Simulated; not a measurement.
Step 3 of the relaxation of Ca on the Ga site + N vacancy in wurtzite GaN, charge 0: positions (Å) and forces (eV/Å). Calculation: PBE, PAW (plane waves to 420 eV). 2×2×2 shifted k-points, no spin polarisation. The relaxation began from host sites, with small random moves.

```
95
Lattice="9.6554 0.0000 0.0000 0.0000 11.1491 0.0000 0.0000 0.0000 10.4862" Properties=species:S:1:pos:R:3:forces:R:3 pbc="T T T"
Ca    -0.0022     2.0728     5.1699    0.0017   -0.5425   -0.0824
Ga    -0.0046     3.8054     2.5340    0.0099   -0.1995    0.2245
Ga     1.6468     0.9064     2.6234    0.0277   -0.0235   -0.0032
Ga     1.5969     4.7170     5.2118   -0.1767   -0.0903   -0.0134
N     -0.0027     1.8901     2.0582   -0.0034    0.0421   -0.0283
N      1.7765     0.8122     4.5305   -0.3855    0.3124    0.1411
N      1.6276     4.6799     1.9769    0.0340    0.0068   -0.0876
Ga    -0.0024     1.8590    10.5033    0.0000   -0.0264   -0.0881
Ga    -0.0023     3.7048     7.9203   -0.0012   -0.0928    0.0596
Ga     1.6076     0.9116     7.9049   -0.1306    0.1218    0.0103
Ga     1.6203     4.6610    10.4793    0.0183    0.0074   -0.0214
N     -0.0015     1.8493     7.4451    0.0000    0.0610   -0.4441
N     -0.0031     3.7426     9.8957   -0.0032   -0.0163    0.0388
N      1.6175     0.9191     9.8905    0.0114    0.0037    0.0200
N      1.5855     4.6322     7.1888    0.0895    0.0627    0.1060
Ga    -0.0019     7.4650     5.2392   -0.0017   -0.0701   -0.0065
Ga    -0.0034     9.3048     2.6251    0.0032   -0.0217   -0.0242
Ga     1.6133     6.5420     2.6101   -0.0070   -0.0161    0.0038
Ga     1.6283    10.2035     5.2423    0.0569    0.0591   -0.0770
N     -0.0033     7.4424     1.9641   -0.0036   -0.0156    0.0074
N     -0.0013     9.2995     4.5971   -0.0086   -0.0493   -0.0175
N      1.6051     6.5360     4.5820    0.0845    0.1602   -0.0115
N      1.6061    10.2023     1.9602   -0.0050    0.0224    0.0216
Ga    -0.0035     7.4371    10.4751   -0.0001    0.0279   -0.0205
Ga    -0.0019     9.2977     7.8559   -0.0030   -0.0419    0.0437
Ga     1.6028     6.5058     7.8520   -0.0028   -0.0406   -0.0067
Ga     1.6092    10.2057    10.4873   -0.0019    0.0001    0.0031
N     -0.0021     7.4319     7.2079   -0.0007    0.0247    0.0122
N     -0.0031     9.2880     9.8294    0.0003    0.0020   -0.0166
N      1.6075     6.5082     9.8258    0.0093    0.0084    0.0153
N      1.6111    10.2132     7.2197    0.0192   -0.0594    0.0508
Ga     3.2241     1.8224     5.2481    0.0196   -0.0786   -0.0627
Ga     3.2174     3.7082     2.6195    0.0207    0.0204   -0.0148
Ga     4.8239     0.9361     2.6296    0.0074   -0.0067   -0.0059
Ga     4.8268     4.6318     5.2421   -0.0043   -0.0366   -0.0320
N      3.2285     1.8719     1.9590   -0.0059    0.0066    0.0002
N      3.1763     3.7062     4.5961    0.1207    0.0225    0.0129
N      4.8252     0.9332     4.5958    0.0012    0.0336    0.0445
N      4.8243     4.6432     1.9719    0.0008   -0.0065    0.0105
Ga     3.2258     1.8570    10.4853   -0.0244    0.0153   -0.0043
Ga     3.2098     3.6979     7.8442    0.0009    0.0375    0.0312
Ga     4.8259     0.9200     7.8600    0.0008    0.0036    0.0033
Ga     4.8236     4.6416    10.4773    0.0061   -0.0083   -0.0111
N      3.2110     1.8447     7.2241    0.0338    0.0081    0.0226
N      3.2124     3.7201     9.8242   -0.0067   -0.0231    0.0011
N      4.8258     0.9270     9.8308    0.0021    0.0031    0.0015
N      4.8252     4.6311     7.2076    0.0023    0.0008    0.0101
Ga     3.2389     7.4303     5.2436   -0.0307   -0.0418   -0.0290
Ga     3.2184     9.2963     2.6243    0.0197   -0.0050    0.0098
Ga     4.8248     6.5010     2.6122   -0.0044    0.0017   -0.0050
Ga     4.8261    10.2209     5.2304   -0.0032   -0.0077   -0.0199
N      3.2244     7.4391     1.9638    0.0039    0.0004   -0.0177
N      3.2360     9.2548     4.5937    0.0021   -0.0136    0.0158
N      4.8252     6.4731     4.5870    0.0050   -0.0142    0.0012
N      4.8245    10.2275     1.9729   -0.0010    0.0212   -0.0063
Ga     3.2207     7.4364    10.4751   -0.0008    0.0012    0.0041
Ga     3.2174     9.2866     7.8569    0.0247   -0.0144    0.0151
Ga     4.8254     6.4902     7.8619    0.0016   -0.0055    0.0065
Ga     4.8248    10.2220    10.4831    0.0030   -0.0050    0.0164
N      3.2189     7.4183     7.2140    0.0080    0.0137    0.0045
N      3.2213     9.2871     9.8309   -0.0020    0.0038   -0.0067
N      4.8243     6.4970     9.8337    0.0003    0.0006    0.0009
N      4.8257    10.2129     7.2080    0.0027   -0.0065    0.0207
Ga     6.4265     1.8237     5.2466   -0.0143   -0.0908   -0.0590
Ga     6.4313     3.7079     2.6184   -0.0207    0.0228   -0.0105
Ga     8.0031     0.9071     2.6234   -0.0301   -0.0260    0.0038
Ga     8.0584     4.7164     5.2098    0.1666   -0.0958   -0.0094
N      6.4205     1.8713     1.9594    0.0077    0.0120   -0.0036
N      6.4765     3.7065     4.5950   -0.1302    0.0312    0.0146
N      7.8744     0.8124     4.5307    0.3851    0.3119    0.1385
N      8.0202     4.6797     1.9740   -0.0357    0.0099   -0.0737
Ga     6.4259     1.8585    10.4859    0.0098   -0.0037   -0.0126
Ga     6.4405     3.6976     7.8438    0.0038    0.0430    0.0229
Ga     8.0443     0.9121     7.9029    0.1208    0.1178    0.0172
Ga     8.0275     4.6610    10.4772   -0.0048    0.0102   -0.0207
N      6.4398     1.8451     7.2223   -0.0291    0.0036    0.0338
N      6.4358     3.7203     9.8235    0.0053   -0.0205    0.0044
N      8.0333     0.9203     9.8890   -0.0132   -0.0047    0.0296
N      8.0655     4.6322     7.1883   -0.0899    0.0581    0.1042
Ga     6.4125     7.4298     5.2428    0.0291   -0.0403   -0.0225
Ga     6.4306     9.2961     2.6238   -0.0175    0.0038    0.0153
Ga     8.0350     6.5411     2.6088    0.0163   -0.0066    0.0112
Ga     8.0238    10.2033     5.2414   -0.0624    0.0582   -0.0727
N      6.4244     7.4396     1.9630   -0.0009   -0.0076   -0.0087
N      6.4152     9.2546     4.5933    0.0033   -0.0140    0.0136
N      8.0465     6.5359     4.5814   -0.0888    0.1615   -0.0178
N      8.0428    10.2033     1.9607    0.0095    0.0132    0.0133
Ga     6.4279     7.4364    10.4750    0.0023    0.0056   -0.0058
Ga     6.4347     9.2865     7.8567   -0.0344   -0.0124    0.0167
Ga     8.0481     6.5057     7.8513   -0.0020   -0.0382   -0.0084
Ga     8.0404    10.2069    10.4877    0.0016   -0.0009   -0.0053
N      6.4319     7.4186     7.2136   -0.0082    0.0077    0.0029
N      6.4286     9.2874     9.8308    0.0035    0.0039   -0.0040
N      8.0408     6.5087     9.8250   -0.0011    0.0044    0.0172
N      8.0405    10.2127     7.2194   -0.0169   -0.0500    0.0458
```

The cell's energy here lies 0.056 eV above the relaxed end, reached after 7 steps.
